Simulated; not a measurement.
Surface: beta-cristobalite SiO2(100) with geminal silanols, 2x2 cell, lowest Si atoms H-capped and held; cell 10.3 x 10.3 Å; in-plane lattice constant set by hand; about 5 Å thick over its heavy atoms, 20 atoms held. All values below come from PBE-D3(BJ) (plane waves to 420 eV, PAW). k mesh 1 x 1 x 1. The slab states were run without spin polarisation. A thicker slab, a larger cell or a denser mesh can move such energies by a tenth of an eV or more. No zero-point or entropy terms are included.

End point of the saddle search for this step (that it has no second negative curvature is not shown): HF replaces an OH group, which becomes water. Atoms near the reaction:

```
atom   x (Å)  y (Å)  z (Å)
-----  -----  -----  -----
Si(3)  5.422  5.462  5.799
O(18)  4.901  4.321  4.755
O(19)  5.660  6.832  4.901
O(40)  1.741  5.131  6.343
H(41)  1.842  4.229  6.684
O(42)  9.544  5.796  6.942
H(43)  8.580  5.774  6.721
O(48)  6.935  5.368  6.476
H(49)  6.884  4.649  7.136
O(50)  4.073  6.116  6.794
H(51)  3.137  5.905  6.448
F(a0)  5.031  4.152  7.335
H(a1)  4.236  5.306  7.455
```

Question: Which atoms move along the unstable mode, and how sharp is the barrier?

Answer: 
```
atom       x      y  z (unit mode)
-----  -----  -----  -------------
H(a1)  -0.33   0.52           0.07
F(a0)   0.27   0.18          -0.46
H(49)   0.25  -0.02          -0.16
O(48)   0.19   0.00          -0.14
```
The curvature along the mode is -2.2 eV/Å^2 (its overall sign is arbitrary for the vector); the point lies 1.09 eV over the start.

The cristobalite slab is an idealised model of a hydroxylated silica surface, not a relaxed bulk phase.
